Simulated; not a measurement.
Step 2 of the relaxation of F interstitial in monoclinic HfO2, charge −1: positions (Å) and forces (eV/Å). These are PBE, PAW (plane waves to 420 eV) values and carry that method's errors. 2×2×2 shifted k-points, no spin polarisation. The relaxation began from host sites, with small random moves. Other starts of this defect can end lower.

```
97
Lattice="10.3230 0.0000 0.0034 0.0000 10.4240 0.0000 -1.8001 0.0000 10.5525" Properties=species:S:1:pos:R:3:forces:R:3 pbc="T T T"
Hf     1.2308     0.2279     1.0748   -0.3504    0.4994    0.3509
Hf     0.8095     2.3807     3.7415   -0.3074   -0.4811    0.0746
Hf     3.4343     2.8050     1.5331    0.2241    0.3561   -0.3252
Hf     3.0247     4.9832     4.1739    0.0342    0.0198    0.1582
O     -0.4176     0.8860     4.5017    0.0722    0.1069    0.2684
O     -0.0634     1.6010     1.9650   -0.6039   -1.9203    1.5529
O      1.4374     3.8684     5.1677   -0.0019    0.0930    0.1072
O      1.9048     3.9489     2.6063    0.0987    0.2426   -0.3082
O      2.4087     1.2454     2.7560   -0.3696    0.3274   -0.1782
O      2.8584     1.2787     0.0946    0.1465    0.2533    0.1489
O      4.2288     3.4901     3.4320    0.0712    0.0122    0.0248
O      4.6987     4.3248     0.8058    0.3323   -0.1422    0.3558
Hf     0.3319     0.2222     6.3761   -0.0537    0.2388    0.2675
Hf    -0.1602     2.4024     9.0615   -0.0452    0.5053    0.9609
Hf     2.5737     2.8270     6.8256   -0.2033   -0.0392    0.0943
Hf     2.1586     4.9897     9.4436    0.3127    0.3278   -0.4319
O     -1.3539     0.8798     9.7548    0.0483   -0.5024   -0.2722
O     -0.8701     1.7225     7.1403   -0.1141   -0.0699   -0.0569
O      0.7205     3.9496    10.3789    0.8990    0.4435   -0.4787
O      0.9913     3.9485     7.7898   -0.0018    0.0301   -0.1771
O      1.4602     1.2668     8.0351    0.0454    0.0173    0.0148
O      1.9269     1.3437     5.3990    0.0147   -0.0509   -0.1068
O      3.3421     3.4938     8.7129    0.1056   -0.0699   -0.0786
O      3.7825     4.3110     6.0776   -0.0089    0.0542   -0.0199
Hf     1.2488     5.3698     1.0616   -0.2622   -0.1808    0.1486
Hf     0.7815     7.5921     3.7285    0.1231   -0.0810   -0.0965
Hf     3.4750     8.0335     1.5448   -0.1175   -0.0135   -0.2030
Hf     3.0262    10.1955     4.1767    0.0015   -0.0842    0.0823
O     -0.4183     6.1047     4.4837   -0.0365   -0.0258   -0.1176
O      0.0479     6.9281     1.8359    0.1397   -0.1087   -0.0440
O      1.4331     9.0878     5.1581    0.0749   -0.0215   -0.0258
O      1.8914     9.1547     2.5171   -0.0105    0.0681   -0.0038
O      2.3758     6.4731     2.7601    0.0143   -0.0627   -0.0173
O      2.8146     6.5554     0.1261    0.0256    0.2166   -0.0535
O      4.2358     8.7165     3.4390   -0.0367   -0.0013    0.0493
O      4.6797     9.5309     0.7959    0.0155   -0.0928    0.0930
Hf     0.3353     5.4367     6.3790    0.0736   -0.1477    0.0837
Hf    -0.1096     7.5950     9.0129   -0.0397   -0.0329    0.1820
Hf     2.5752     8.0375     6.8217   -0.0621    0.0733   -0.0075
Hf     2.1249    10.2124     9.4561   -0.2020   -0.0615   -0.1216
O     -1.3181     6.0928     9.7458    0.2678    0.1391   -0.1107
O     -0.8719     6.9232     7.1141   -0.0308    0.0319    0.0025
O      0.5289     9.0761    10.4355    0.0189    0.0091   -0.0431
O      0.9883     9.1526     7.7979   -0.0095    0.0018   -0.0408
O      1.4683     6.4837     8.0337    0.0049    0.0529   -0.0544
O      1.9185     6.5587     5.4023    0.0263   -0.0641   -0.0348
O      3.3273     8.7046     8.7189    0.0275   -0.0236   -0.0423
O      3.7776     9.5311     6.0828   -0.0103   -0.0219   -0.0477
Hf     6.3941     0.2348     1.0996   -0.0366   -0.1167    0.1068
Hf     5.9536     2.3813     3.7346   -0.1437    0.0374   -0.0882
Hf     8.7033     2.8402     1.5582   -0.0411   -0.0654   -0.4141
Hf     8.1891     4.9864     4.1699   -0.0343    0.0304    0.1465
O      4.7437     0.8884     4.4777    0.0377    0.0133    0.0111
O      5.1840     1.7107     1.8415   -0.0639    0.0398   -0.0787
O      6.5984     3.8765     5.1505    0.0320   -0.0063    0.0252
O      7.0582     3.9488     2.5281    0.1500   -0.1078   -0.0029
O      7.5273     1.2664     2.7698   -0.1472    0.0008   -0.0241
O      7.9463     1.3487     0.1111    0.3417    0.0435    0.2374
O      9.3897     3.4749     3.4566    0.1011    0.3178    0.0565
O      9.7487     4.4506     0.8033   -1.7329    1.5369    0.7079
Hf     5.4994     0.2228     6.3750   -0.0513    0.0567    0.0326
Hf     5.0523     2.3825     9.0264   -0.0005    0.0999   -0.0592
Hf     7.7332     2.8383     6.8231    0.1175   -0.0840   -0.1216
Hf     7.2752     5.0117     9.4540   -0.1237   -0.0490    0.1939
O      3.8418     0.8865     9.7443    0.0633    0.0411    0.0068
O      4.2949     1.7089     7.1155    0.0426   -0.0497    0.0094
O      5.7124     3.8779    10.4470   -0.2817   -0.1811   -0.3678
O      6.1351     3.9432     7.7848   -0.0726   -0.0149    0.0368
O      6.6312     1.2620     8.0388   -0.0079    0.0382    0.0064
O      7.0780     1.3391     5.4080    0.0353    0.0390   -0.0600
O      8.4704     3.5373     8.6814    0.1059   -0.0338    0.1125
O      8.9369     4.3224     6.0766   -0.0270    0.0026   -0.0935
Hf     6.4097     5.4235     1.0962   -0.1602   -0.0482    0.1065
Hf     5.9469     7.5962     3.7379    0.0528   -0.0303   -0.0392
Hf     8.6476     8.0341     1.5390    0.0495   -0.0158    0.0073
Hf     8.1991    10.2069     4.1750   -0.0430    0.0171    0.0082
O      4.7425     6.1074     4.4804    0.0755    0.0186   -0.0143
O      5.1930     6.9269     1.8448    0.1115   -0.0527   -0.0019
O      6.6039     9.0824     5.1537    0.0055    0.0233    0.0096
O      7.0564     9.1570     2.5188    0.0004    0.0583   -0.0614
O      7.5346     6.4849     2.7721    0.0383   -0.0641   -0.0347
O      7.9747     6.5691     0.1186    0.0461    0.1636   -0.0229
O      9.3947     8.7118     3.4478   -0.0341   -0.0361   -0.0393
O      9.8418     9.5231     0.8020   -0.0717   -0.0911   -0.0917
Hf     5.4932     5.4280     6.3758   -0.0052    0.1030   -0.0308
Hf     5.0421     7.5998     9.0194    0.0639    0.0411    0.0113
Hf     7.7314     8.0353     6.8163    0.1104    0.1330    0.0547
Hf     7.2742    10.1994     9.4556    0.0859   -0.0878    0.0127
O      3.8624     6.1178     9.7577    0.1379    0.0399    0.1129
O      4.2965     6.9303     7.1149   -0.0063   -0.1061   -0.0550
O      5.7007     9.0798    10.4336   -0.0392    0.1067    0.0020
O      6.1526     9.1542     7.7905   -0.0405    0.0626   -0.0297
O      6.6301     6.4787     8.0300   -0.0353    0.0839    0.0011
O      7.0857     6.5547     5.4064   -0.0280   -0.0884   -0.0912
O      8.4889     8.7130     8.7210   -0.0322   -0.1282   -0.0761
O      8.9379     9.5342     6.0859   -0.0930   -0.1042    0.0258
F      0.8743     2.9286     0.6224    1.2076   -1.4083   -1.6661
```

The cell's energy here lies 1.44 eV above the relaxed end, reached after 9 steps.
